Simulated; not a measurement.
## Energy of ZnSnO3 (space group No. 148) less that of ZnSnO3 (space group No. 161), by level of theory

No measured value is used here.

```
level (code)         value (meV/atom)
-------------------  ----------------
LDA                        …
PBE                        …
PBEsol                    19
PBE-D3(BJ)                17
PBE-D4                    18
HSE06                     19
PBE0                      20
```

**Question.** Fill in the missing entries.

**Answer.** 
- LDA, value (meV/atom): 24
- PBE, value (meV/atom): 13

LDA, PBE, PBEsol, PBE-D3(BJ), PBE-D4: the relaxation could not lower the start's symmetry, so the cell can be a saddle point above a distorted one. Values are at the level's own equilibrium cell; HSE06 at the PBEsol cell; PBE0 at the PBEsol cell. The program's density-functional and Hartree–Fock values are scalar-relativistic unless marked +SOC, with PAW data made under PBE.
